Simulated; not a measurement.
We look at the surface energy of the Sr(111) slab, the mean of its two faces. Reaction: 16 Sr (fcc) → cell A.

Cell A: a slab of Sr (fcc, Fm-3m) cut along (111), 16 atoms, hexagonal cell of 4.27 Å (15.8 Å²), symmetry P-3m1, 52.2 Å thick under 16 Å of vacuum, in-plane vectors held at the crystal's; planes from bottom to top: Sr × 16; all atoms within 0.5 Å of the crystal's sites, so no reconstruction; spin state with PBE: run without spin, k-point mesh 12×12×1.
```yaml
crystal:
  lattice:
    - [4.26988, 0.00000, 0.00000]
    - [2.13494, 3.69783, 0.00000]
    - [0.00000, 0.00000, 68.29517]
  atoms:
    - { symbol: Sr, position: [0.00000, 0.00000, 0.11819] }
    - { symbol: Sr, position: [0.33333, 0.33333, 0.16807] }
    - { symbol: Sr, position: [0.66667, 0.66667, 0.21913] }
    - { symbol: Sr, position: [0.00000, 0.00000, 0.27015] }
    - { symbol: Sr, position: [0.33333, 0.33333, 0.32122] }
    - { symbol: Sr, position: [0.66667, 0.66667, 0.37230] }
    - { symbol: Sr, position: [0.00000, 0.00000, 0.42338] }
    - { symbol: Sr, position: [0.33333, 0.33333, 0.47446] }
    - { symbol: Sr, position: [0.66667, 0.66667, 0.52554] }
    - { symbol: Sr, position: [0.00000, 0.00000, 0.57662] }
    - { symbol: Sr, position: [0.33333, 0.33333, 0.62770] }
    - { symbol: Sr, position: [0.66667, 0.66667, 0.67878] }
    - { symbol: Sr, position: [0.00000, 0.00000, 0.72985] }
    - { symbol: Sr, position: [0.33333, 0.33333, 0.78087] }
    - { symbol: Sr, position: [0.66667, 0.66667, 0.83193] }
    - { symbol: Sr, position: [0.00000, 0.00000, 0.88181] }
```

Reference: Sr (fcc, Fm-3m), 1 atom in the cell, a perfect crystal on lattice vectors that match the other cells', k-point mesh 12×12×13 on the run's own vectors.

Plane-wave PAW calculations with the program, its default PAW set, cutoff 420 eV, 500 eV for r2SCAN. The structures are at rest with PBE, within the held lattices; other levels are single points on them. Neutral cells; Fermi-Dirac smearing of at most 0.10 eV in the solids, energies taken to zero width. The lattices are those relaxed with PBE, so at other levels the solids can be strained, which adds to the spread. A dispersion term (D3(BJ), or D4 for r2SCAN) was computed beside these levels and is taken off wherever the name lacks it. Nuclei at rest; no vibrational terms. The structures are the rest points that the relaxations reached, not proven lowest. Values are for these cell sizes.

**Question.** Estimate the value that r2SCAN returns for this input.

**Answer.** 0.39 J/m², for 16 Sr (fcc) → cell A.

**Question.** What do PBE+D3(BJ) and r2SCAN+D4 give for the same cells, and do these rows isolate the effect of the functional?

**Answer.** 
```
Level       value (J/m²)  less r2SCAN
----------  ------------  -----------
PBE+D3(BJ)          0.42         0.03
r2SCAN+D4           0.41         0.02
```

Both rows hold a dispersion term, which plain r2SCAN lacks. D4 alone raises the r2SCAN value by 0.02 J/m², so the rows don't show the effect of the functional by itself.
